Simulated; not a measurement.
## Enthalpy of formation of antifluorite Li₂Te: levels of theory against measurement

Reference value: -1.229 eV/atom (measured, 298 K, copied from a table, unchecked, no zero-point or thermal correction; as tabulated in Wang et al. (2021), doi:10.1038/s41598-021-94550-5).

```tsv
level (code)	value (eV/atom)	difference (eV/atom)
LDA	-1.070	+0.159
PBE	-1.046	+0.183
PBEsol	-1.028	+0.201
revPBE	-1.042	+0.187
RPBE	-1.033	+0.196
PBE-D3(BJ)	-1.055	+0.174
r²SCAN-D4	-1.189	+0.040
r²SCAN+rVV10	-1.177	+0.052
B3LYP (VWN-RPA form)	-1.284	-0.055
HSE06	-1.175	+0.054
PBE0	-1.191	+0.038
r²SCANh	-1.234	-0.005
```

Once the reference is moved by up to 0.100 eV/atom (a margin picked here for doubts on the reference and the settings, and for temperature and zero-point motion) and values within 0.010 eV/atom count as equal, the nearest can be r²SCANh (-0.005 eV/atom), PBE0 (+0.038 eV/atom), r²SCAN-D4 (+0.040 eV/atom), r²SCAN+rVV10 (+0.052 eV/atom), HSE06 (+0.054 eV/atom) or B3LYP (VWN-RPA form) (-0.055 eV/atom).

The measured value isn't corrected to a static lattice, so vibrations enter the comparison.  Density-functional levels without +SOC have no spin–orbit coupling, which shifts binding energies of heavy elements. revPBE, RPBE: an element that serves as reference has a cell well above its measured volume. Each level is taken at its own relaxed cell. Cutoffs and k meshes differ between the levels. The program's density-functional and Hartree–Fock values are scalar-relativistic unless marked +SOC, with PAW data made under PBE.

Differences are worked out from the printed values.

The program is an electronic-structure code.
